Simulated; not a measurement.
Strongest site found for several adsorbates on hexagonal WC (0001) (W on top).

Host crystal: hexagonal WC, a metal or without a clear band gap (PBE).

Method: PBE (plane waves to 420 eV, PAW).

Counted are starts at which the adsorbate stayed whole and on top. Thin slabs; no dispersion, zero-point or thermal terms; negative values mean more stable than in the listed reference. Against a bulk solid (Al, C), a positive value doesn't mean that a free atom wouldn't bind.

| adsorbate, area an adsorbate | reference | bonded to | E_ads (eV) | shortest bond to the host (Å) |
|---|---|---|---|---|
| Cl, 7 Å² | ½ Cl2(g) | 3 W | -1.58 | [?] |
| F, 15 Å² | ½ F2(g) | 3 W | [?] | 2.23 |
| Al, 30 Å² | an atom of fcc Al | 3 W | [?] | 2.71 |
| F, 7 Å² | ½ F2(g) | 3 W | -3.50 | [?] |
| C, 30 Å² | an atom of graphite | 3 W | 0.28 | 2.03 |
| Cl, 30 Å² | ½ Cl2(g) | 3 W | -2.83 | 2.50 |
| Cl, 15 Å² | ½ Cl2(g) | 3 W | -2.38 | 2.49 |
| H, 7 Å² | ½ H2(g) | 3 W | -0.67 | 2.00 |
| H, 15 Å² | ½ H2(g) | 3 W | -0.77 | 1.97 |

Q: What belongs in the gaps?

A: 
- Cl, 7 Å², shortest bond to the host (Å): 2.54
- F, 15 Å², E_ads (eV): -3.66
- Al, 30 Å², E_ads (eV): 0.30
- F, 7 Å², shortest bond to the host (Å): 2.28
